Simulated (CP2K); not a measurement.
Short convergence ladders for a (001) slab of Ca(HO)2 (cut from a parent of space group no. 164; 5 atoms in the cell)

```yaml
crystal:
  lattice:
    - [3.56859, 0.00000, 0.00000]
    - [-1.78430, 3.09049, 0.00000]
    - [0.00000, 0.00000, 18.22191]
  atoms:
    - { symbol: Ca, position: [0.00000, 0.00000, 0.50000] }
    - { symbol: H, position: [0.66667, 0.33333, 0.38415] }
    - { symbol: H, position: [0.33333, 0.66667, 0.61585] }
    - { symbol: O, position: [0.66667, 0.33333, 0.43697] }
    - { symbol: O, position: [0.33333, 0.66667, 0.56303] }
```

Base method: PBEsol, GPW, DZVP-MOLOPT-SR-GTH basis, GTH-PBE potentials (GTH_POTENTIALS) (CP2K).

Base settings: CUTOFF = 500 Ry; REL_CUTOFF = 50 Ry; SMEAR/METHOD = FERMI_DIRAC; ELECTRONIC_TEMPERATURE = 580.23 K; KPOINTS/SCHEME = MONKHORST-PACK 4 4 1; GAMMA_CENTERED = T; XC_FUNCTIONAL = PBE:PBESOL; Ca/BASIS_SET = DZVP-MOLOPT-SR-GTH; Ca/POTENTIAL = GTH-PBE-q10; H/BASIS_SET = DZVP-MOLOPT-SR-GTH.

Core times come from one kind of shared machine, to one figure; runs under 30 s give none.

**The k-point mesh**

Moved along: GAMMA_CENTERED.

Only quantities that move along the ladder and can be compared are tabulated.

```csv
KPOINTS/SCHEME,free energy less the last step's (meV/atom),largest difference of a force vector from the last step's (eV/Å),gap on the mesh (eV)
MONKHORST-PACK 2 2 1,23.39,0.064,4.552
MONKHORST-PACK 3 3 1,2.10,0.003,4.599
MONKHORST-PACK 4 4 1,0.31,0.001,4.605
MONKHORST-PACK 5 5 1,0.04,0.000,4.606
MONKHORST-PACK 6 6 1,0.01,0.000,4.606
MONKHORST-PACK 7 7 1,0.00,0.000,4.606
MONKHORST-PACK 8 8 1,0.00,0.000,4.606
MONKHORST-PACK 9 9 1,0.00,0.000,4.606
MONKHORST-PACK 11 11 1,0.00,0.000,4.606
MONKHORST-PACK 12 12 1,0.00,0.000,4.606
MONKHORST-PACK 15 15 1,0.00,0.000,4.606
MONKHORST-PACK 17 17 1,0.00,0.000,4.606
MONKHORST-PACK 20 20 1,0.00,0.000,4.606
```

Coarsest KPOINTS/SCHEME that holds the forces within 0.005 eV/Å of the last step, with all finer ones: MONKHORST-PACK 3 3 1; the step before is off by 0.064 eV/Å.

Coarsest KPOINTS/SCHEME that holds the free energy within 1 meV/atom of the last step, with all finer ones: MONKHORST-PACK 4 4 1; the step before is off by 2.1 meV/atom.

**The depth of the slab**

The mesh stays at the base's, so the ladder's end is converged at best in this setting alone.

Only quantities that move along the ladder and can be compared are tabulated; forces are left out, as grid noise moves with the cell.

| atoms | gap on the mesh (eV) | core time / last (rough) |
|---|---|---|
| 5 | 4.605 | 0.3 |
| 10 | 4.388 | 0.5 |
| 15 | 4.302 | 1 |
| 20 | 4.256 | 1 |

Smallest size that holds the gap on the mesh within 0.1 eV of the last step, with all finer ones: 15; the step before is off by 0.13 eV.

On the base run: the starting cell comes from a database of computed structures (which also holds hypothetical and non-ambient phases and stackings), without a prior relaxation at this level. The slab is cut from that crystal, and its faces are unrelaxed. Its lattice was rescaled by up to half a per cent. Spin polarisation is off, though cut faces can carry moments; a gap of a slab can lie between surface states. Values carry the incompleteness of an atom-centred basis. The potentials were made for another functional than the one used.
